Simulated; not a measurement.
## Pulling apart fluorite-type NiSi2 on a (111) plane

A periodic column of 12 atoms of fluorite-type NiSi2 on a (111) plane, 12.6 Å high with a cross-section of 12.84 Å², is opened rigidly by δ between two planes (Si and Si) that lie 1.57 Å apart in the crystal; no atom relaxes. E is the energy per area over the closed crystal. It reaches 2.12 J/m² at δ = 3.5 Å and 2.132 J/m² at 7 Å, which is taken as W, the work of separation into unrelaxed faces. Rose's binding relation, made for metals, has E = W·[1 - (1 + t)·exp(-t)] with t = δ/λ, so each row gives a t, and t should be a line through zero in δ. At large t a small error in W moves t much: 1 % in W is about 0.05 at t = 3. The numbers are results of PBE (plane waves to 420 eV, PAW), not measurements. All rows share a 12×12×4 k mesh and Fermi-Dirac smearing of 0.1 eV (energies taken to zero smearing), without spin polarisation or spin-orbit coupling.

| δ (Å) | t | E (J/m²) |
|---|---|---|
| 0.30 | 0.76 | 0.380 |
| 0.45 | 1.16 | 0.686 |
| 0.60 | 1.55 | 0.979 |
| 0.80 | 2.07 | 1.307 |
| 1.00 | 2.57 | 1.548 |
| 1.70 | ? | ? |

Fit t against δ with a straight line, and predict the withheld value at δ = 1.70.

With u = δ - 0.63, the rows have u = -0.33000, -0.18000, -0.03000, 0.17000, 0.37000. Means: u 0, t 1.622. About the means, the sum of products is 0.79670 and the sum of squares of u is 0.30800; the slope is their ratio. Least squares gives t = 1.622 + 2.587·u. Residuals (row less fit): -0.008, 0.004, 0.006, 0.008, -0.009; standard error 0.009 (degrees of freedom: 3). The slope gives λ = 0.39 Å, and the line's value at δ = 0 is -0.01, where the relation has zero. The relation's largest opening stress is W/(e·λ) = 2.132/(2.718 × 0.39) × 10 = 20 GPa; the steepest step between computed openings has 20 GPa. At the withheld row, u = 1.07000, so t = 1.622 + 2.587 × 1.07000 = 4.390. The calculation gives 4.07, 0.320 below the prediction (9.7 % of the range of t in the table). The row lies outside the fitted rows, so this is an extrapolation.

 Openings of 0.15, 1.3, 2.2 and 2.8 Å were run too and aren't shown. Only series are tabulated where E rises all the way to W of 0.6 J/m² or more and the shown t lie near a line through zero, so the table doesn't show how often the relation holds.

In energy, the predicted t means E = 2.132 × [1 - (1 + 4.39)·exp(-4.39)] = 1.99 J/m², against 1.95 J/m² from the run.

Each row is one calculation, so residuals can be the form's limits or numerical noise.
